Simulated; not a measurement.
Surface dipole of O on the unreconstructed (111) surface of fcc Ag against coverage, at the site 'hollow Ag-Ag-Ag over Ag at depth 4.7 Å', the lowest in the largest cell among the sites where it stayed whole and in place in three cells or more (slabs this thin don't tell apart sites within some 0.05 eV). Each cell holds one O; the change of the work function counts from the clean slab in the same cell, the adsorption energy from ½ O2(g) (no zero-point or thermal terms).

The numbers are results of PBE (plane waves to 420 eV, PAW), not measurements.

Slabs of 4 planes (7.1 Å), the lower half held, dipole-corrected, Fermi-Dirac smearing 0.1 eV, no spin-orbit coupling.

```csv
area an adsorbate A (Å²),k-mesh,Δφ (eV),E_ads (eV),height (Å),moment of the cell (μB)
29.8,6x6,1.18,-0.33,1.22,0.00
14.9,6x12,2.21,0.16,1.17,0.38
7.5,12x12,3.51,0.94,1.32,1.22
```

Q: Work out the dipole that each adsorbate adds along the outward normal, from the Helmholtz relation, and say how it changes with coverage.

A: A sheet of dipoles p at n = 1/A per area shifts the vacuum level, Δφ = −e n p/ε₀, so p = −ε₀ A Δφ/e with ε₀ = 0.005526 e/(V·Å) and 1 e·Å = 4.803 D. A = 29.8 Å²: p = -0.194 e·Å = -0.93 D. A = 14.9 Å²: p = -0.182 e·Å = -0.87 D. A = 7.5 Å²: p = -0.145 e·Å = -0.70 D. The dipole points into the surface at the lowest coverage (positive end inward, raising the work function) and keeps 75 % of that size in the densest layer.

Topping's model of dipoles that weaken each other is not fitted: it wants three cells n × n with a clear dipole that keeps its sign and shrinks with coverage.

Binding. From the thinnest to the densest layer E_ads moves by 1.27 eV: binding is weaker in the densest layer. The slabs are thin and the meshes differ from cell to cell, which leaves some hundredths of an eV open.
